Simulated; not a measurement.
Related cells compared by their work function (top / bottom face where they differ).

Cell A: a slab of Co (hcp, P6₃/mmc) cut along (0001), 20 atoms, hexagonal cell of 4.99 Å (21.5 Å²), symmetry P-6m2 within 0.02 Å, 8.0 Å thick under 16 Å of vacuum, in-plane vectors held at the crystal's; planes from bottom to top: Co4 × 5; all atoms within 0.5 Å of the crystal's sites, so no reconstruction; spin state with PBE: parallel moments, net moment 33.3 μB a cell, k-point mesh 11×11×1.
```
CELL_PARAMETERS angstrom
      4.98667     0.00000     0.00000
      2.49334     4.31858     0.00000
      0.00000     0.00000    24.05066
ATOMIC_POSITIONS crystal
  Co 0.00000 0.00000 0.33385
  Co 0.50000 0.00000 0.33385
  Co 0.00000 0.50000 0.33385
  Co 0.50000 0.50000 0.33385
  Co 0.83333 0.33333 0.41549
  Co 0.33333 0.33333 0.41549
  Co 0.83333 0.83333 0.41549
  Co 0.33333 0.83333 0.41549
  Co 0.00000 0.00000 0.50000
  Co 0.50000 0.00000 0.50000
  Co 0.00000 0.50000 0.50000
  Co 0.50000 0.50000 0.50000
  Co 0.83333 0.33333 0.58451
  Co 0.33333 0.33333 0.58451
  Co 0.83333 0.83333 0.58451
  Co 0.33333 0.83333 0.58451
  Co 0.00000 0.00000 0.66615
  Co 0.50000 0.00000 0.66615
  Co 0.00000 0.50000 0.66615
  Co 0.50000 0.50000 0.66615
```

Cell B: a slab of Co (hcp, P6₃/mmc) cut along (0001), 6 atoms, hexagonal cell of 2.49 Å (5.4 Å²), symmetry P3m1 within 0.02 Å, 8.9 Å thick under 16 Å of vacuum, in-plane vectors held at the crystal's; planes from bottom to top: Co × 5 | H; added, foreign or displaced atoms, above the top plane: H bound to 3 Co at 1.70 Å; spin state with PBE: parallel moments, net moment 7.9 μB a cell, k-point mesh 21×21×1.
```xyz
6
Lattice="2.4933 0.0000 0.0000 1.2467 2.1593 0.0000 0.0000 0.0000 24.6637" Properties=species:S:1:pos:R:3 pbc="T T T"
Co     0.0000     0.0000     7.9836
Co     2.4933     1.4395     9.9421
Co     0.0000     0.0000    11.9841
Co     2.4933     1.4395    13.9899
Co     0.0000     0.0000    15.9943
H      1.2467     0.7198    16.8963
```

Computed with an electronic-structure code (plane waves, PAW), the program's default PAW set, cutoff 420 eV. The structures are at rest with PBE, within the held lattices. Neutral cells; Fermi-Dirac smearing of at most 0.10 eV in the solids, energies taken to zero width. Larger cells are relaxed from a start prepared with the learned potential CHGNet till forces fall under 0.03 eV/Å, which some starts already meet. Cells are local rest points, mostly with their start's symmetry. No search over spin orders was made beyond those shown. Values are for these cell sizes. A dispersion term ran beside these levels; it doesn't touch the electrons. Vacuum level less Fermi level; the slabs are metallic.

Task: Give the work function (top / bottom face where they differ) (eV) at the level PBE, cell by cell.

Result: 
```tsv
system	PBE
A	4.96
B	4.86 / 4.96
```

With PBE the top face's value of A exceeds that of B by 0.1 eV.

The program is a quantum-chemistry and plane-wave code.
